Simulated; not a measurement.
Unnamed-code run on AuZn (P4mm, 2 atoms in the cell): relaxation of the atoms.

Computed with PBE, PAW files (plane waves; the unnamed code).

The change in words: one atom moved by 0.15 angstrom; relax: default → atoms; relax.f_tol: default → 0.2 eV/Å. Reference geometry:
```
AuZn
1.0
    3.14055     0.00000     0.00000
    0.00000     3.14055     0.00000
    0.00000     0.00000     3.14055
Zn Au
1 1
Cartesian
  1.57028   1.57028   1.57028
  0.00000   0.00000   0.00000
```

Reference input (self-consistent single point, DFT, PBE, plane waves, PAW files): basis.ecutwfc = 420 eV; kpoints.mp_grid.grid = 11 11 11; hamiltonian.xc = pbe; hamiltonian.pseudopotentials = {kind: paw} (the program's default PAW files); scf.occupations.method = fermi_dirac; scf.occupations.width = 0.1 eV. This run's input differs from it in these lines:

```diff
@@ -6,3 +6,3 @@
   atoms:
-    - { symbol: Zn, position: [0.500000, 0.500000, 0.500000] }
+    - { symbol: Zn, position: [0.500000, 0.500000, 0.547762] }
     - { symbol: Au, position: [0.000000, 0.000000, 0.000000] }
@@ -22,2 +22,4 @@
     width: 0.1
+relax:
+  f_tol: 0.2
 output:
```

The program printed (abridged):

```
   [... SCF lines of the steps left out ...]
relax step   1: F+E_penalty+E_count = -16470.61073348 eV  Δ(F+E_penalty+E_count) = +0.000e0 eV  max|allowed force component| = 5.796e-1 eV/Å  Δτ_max = 0.0000 Å  (7 SCF iters, dr2 threshold 1.00e-4 eV, accepted)
relax step   2: F+E_penalty+E_count = -16470.64692553 eV  Δ(F+E_penalty+E_count) = -3.619e-2 eV  max|allowed force component| = 2.375e-1 eV/Å  Δτ_max = 0.0443 Å  (7 SCF iters, accepted)
relax step   3: F+E_penalty+E_count = -16470.65422345 eV  Δ(F+E_penalty+E_count) = -7.298e-3 eV  max|allowed force component| = 2.904e-3 eV/Å  Δτ_max = 0.0304 Å  (7 SCF iters, accepted)
the relaxation is at rest under the 8 symmetry operations that the run kept from its start: a minimum is not shown …
Free energy (F): -16470.654223 eV
Internal energy: -16470.638887 eV  (E = F + TS)
E sigma→0 (E₀):  -16470.646555 eV
Entropy (-TS):   -0.015336 eV (-7.668 meV/atom)
Fermi energy:    17.110180 eV
--- Forces (eV/Å), atoms counted from 1 ---
  atom   1  Zn     0.00000000     0.00000000    -0.00287923
  atom   2  Au     0.00000000     0.00000000     0.00292891
--- Stress (GPa, compression-positive) ---
        5.665596       0.000000       0.000000
        0.000000       5.665596       0.000000
        0.000000       0.000000       5.665546
  P = ⅓ Tr σ = 5.6656 GPa (56.656 kbar)
  The stress holds the Pulay correction. Without it, at fixed plane waves, as pw.x and ABINIT print it: P = 5.5404 GPa
--- Relaxed structure (3 steps of the walk, 3 accepted, 0 SCFs on fresh bases) ---
  F+E_penalty+E_count = -16470.65422345 eV   max|allowed force component| = 2.904e-3 eV/Å
  atoms:
    - { symbol: Zn, position: [0.5, 0.5, 0.5240017672018191] }
    - { symbol: Au, position: [-6.132460697607858e-35, 0.0, 0.023760232798180878] }
```

The run converged. 

Summary of the result:
* **Free energy E − TS (on the zero of these files)**: -16470.6542 eV
* **Fermi level (on the code's own zero)**: 17.11 eV
* **Pressure**: 5.67 GPa
* **Largest force (vector length)**: 0.003 eV/Å
* **Relaxation steps**: 3

The starting cell has typed, rounded lattice constants, without a prior relaxation at this level. Its lattice was rescaled by up to half a per cent. For this run, on top of that: one atom moved by 0.15 angstrom. The relaxation keeps the symmetry of its start, so its end need not be a minimum. The unnamed code's pressure includes its estimate of the finite-basis (Pulay) stress.

Keys are those of the unnamed code.
